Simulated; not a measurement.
(GaP)11/(InP)3 zinc blende (001) superlattice on GaAs

A (001) superlattice of 11 double layers of GaP and 3 of InP (both in the zinc blende type), in-plane lattice that of GaAs; the cell holds Ga11P14In3.

The numbers are results of PBE (plane waves to 420 eV, PAW), not measurements. No spin–orbit coupling; PBE gaps are too small against experiment. Its k-point mesh 6×6×1, Fermi–Dirac width 0.01 eV.

The period is 38.38 Å. The in-plane lattice vector is 4.064 Å and the strain of bulk GaP held on this lattice, in plane and along the normal is +4.38 %, then -3.78 %. The strain of bulk InP held on this lattice, in plane and along the normal is -3.55 %, then +3.66 % and the PBE gap of the superlattice over the mesh and listed points off it is 0.87 eV.

```yaml
crystal:
  lattice:
    - [4.06417, 0.00000, 0.00000]
    - [0.00000, 4.06417, 0.00000]
    - [0.00000, 0.00000, 38.38319]
  atoms:
    - { symbol: Ga, position: [0.00000, 0.00000, 0.00160] }
    - { symbol: P, position: [0.50000, 0.00000, 0.03614] }
    - { symbol: Ga, position: [0.50000, 0.50000, 0.07062] }
    - { symbol: P, position: [0.00000, 0.50000, 0.10512] }
    - { symbol: Ga, position: [0.00000, 0.00000, 0.13960] }
    - { symbol: P, position: [0.50000, 0.00000, 0.17409] }
    - { symbol: Ga, position: [0.50000, 0.50000, 0.20857] }
    - { symbol: P, position: [0.00000, 0.50000, 0.24306] }
    - { symbol: Ga, position: [0.00000, 0.00000, 0.27754] }
    - { symbol: P, position: [0.50000, 0.00000, 0.31202] }
    - { symbol: Ga, position: [0.50000, 0.50000, 0.34651] }
    - { symbol: P, position: [0.00000, 0.50000, 0.38099] }
    - { symbol: Ga, position: [0.00000, 0.00000, 0.41548] }
    - { symbol: P, position: [0.50000, 0.00000, 0.44996] }
    - { symbol: Ga, position: [0.50000, 0.50000, 0.48445] }
    - { symbol: P, position: [0.00000, 0.50000, 0.51893] }
    - { symbol: Ga, position: [0.00000, 0.00000, 0.55342] }
    - { symbol: P, position: [0.50000, 0.00000, 0.58790] }
    - { symbol: Ga, position: [0.50000, 0.50000, 0.62240] }
    - { symbol: P, position: [0.00000, 0.50000, 0.65688] }
    - { symbol: Ga, position: [0.00000, 0.00000, 0.69142] }
    - { symbol: P, position: [0.50000, 0.00000, 0.72561] }
    - { symbol: In, position: [0.50000, 0.50000, 0.76612] }
    - { symbol: P, position: [0.00000, 0.50000, 0.80629] }
    - { symbol: In, position: [0.00000, 0.00000, 0.84651] }
    - { symbol: P, position: [0.50000, 0.00000, 0.88673] }
    - { symbol: In, position: [0.50000, 0.50000, 0.92690] }
    - { symbol: P, position: [0.00000, 0.50000, 0.96741] }
```
